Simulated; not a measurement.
Take SiC (space group P6_3mc, No. 186; a = 3.078 Å, c = 10.076 Å) as the base.

It is then changed as follows: cell and atoms relaxed at a pressure of 9 GPa.

Levels (PAW, earlier PAW set): PBEsol (420 eV, without spin-orbit coupling); r2SCAN (500 eV, no SOC); HSE06 (420 eV, spin-orbit coupling left out); PBEsol+SOC (420 eV, noncollinear with spin-orbit coupling).

One geometry, relaxed with PBEsol, under each level:

The valence-band top lists the three highest levels at Γ (Kramers pairs under SOC), from the VBM.

| level | band gap | lowest conduction level above the VBM at special points | valence-band top at Γ | pressure |
|---|---|---|---|---|
| PBEsol | 2.13 eV | M 2.13 eV; L 2.56 eV; H 3.13 eV; K 3.87 eV | 0.00, 0.00, -0.05 eV | 9.00 GPa |
| r2SCAN | 2.61 eV | M 2.61 eV; L 3.07 eV; H 3.69 eV; K 4.44 eV | – | 9.19 GPa |
| HSE06 | 3.16 eV | M 3.16 eV; L 3.62 eV; H 4.23 eV; Γ 6.62 eV | – | – |
| PBEsol+SOC | [?] | [?] | [?] | 9.00 GPa |

Task: Give the withheld PBEsol+SOC results.

Result: 
- PBEsol+SOC, band gap: 2.12 eV
- PBEsol+SOC, lowest conduction level above the VBM at special points: M 2.12 eV; L 2.55 eV; H 3.12 eV; K 3.87 eV
- PBEsol+SOC, valence-band top at Γ: 0.00, -0.01, -0.06 eV

Single points use the geometry relaxed with PBEsol. Their cutoffs differ, which shifts pressures a little. The hybrid gap comes from the SCF mesh plus the semilocal run's edge points and a few special points and is an upper bound. Differences between runs with and without spin-orbit coupling are approximate. Load acts through the strain it causes; cell and atoms are relaxed under it. No phonon test of stability was made. No other phases were tried under pressure.
